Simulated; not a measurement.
# A computed series for Sn: response to strain

Take Sn (space group I4_1/amd, No. 141; a = 5.9496 Å, c = 3.2135 Å; relaxed with 0.1 eV smearing) as the base. Axes: x, y, z lie along a, b, c of the conventional cell.

Strains are applied to the cell and any free atomic positions relax; under biaxial strain the out-of-plane vector relaxes too.

Calculations: PBE (PAW; 420 eV plane waves; no spin-orbit coupling), earlier PAW set.

Notes on the quantities. energy relative to the base: free energy F; pressure: mean of the normal stresses, compression positive.

```json
[
 {"variant": "base", "energy relative to the base": "0 meV/atom", "pressure": "0.0 GPa", "shortest interatomic distance": "3.081 Å"},
 {"variant": "biaxial strain +0.64 %, plane normal [001], relaxed out of plane", "energy relative to the base": "+0.7 meV/atom", "pressure": "-0.3 GPa", "shortest interatomic distance": "3.098 Å"},
 {"variant": "isotropic strain −5.74 %", "energy relative to the base": "+156 meV/atom", "pressure": "12.9 GPa", "shortest interatomic distance": "2.905 Å"},
 {"variant": "uniaxial strain ε_yy = +4.18 %", "energy relative to the base": "(withheld)", "pressure": "(withheld)", "shortest interatomic distance": "(withheld)"},
 {"variant": "uniaxial strain ε_zz = +0.59 %", "energy relative to the base": "+0.2 meV/atom", "pressure": "-0.3 GPa", "shortest interatomic distance": "3.083 Å"}
]
```

Problem. Some entries are withheld; estimate them.

Solution. 
- uniaxial strain ε_yy = +4.18 %, energy relative to the base: +9.2 meV/atom
- uniaxial strain ε_yy = +4.18 %, pressure: -1.7 GPa
- uniaxial strain ε_yy = +4.18 %, shortest interatomic distance: 3.143 Å

A biaxial case was relaxed in a doubled cell and then solved in the primitive one. No phonon test of stability was made.
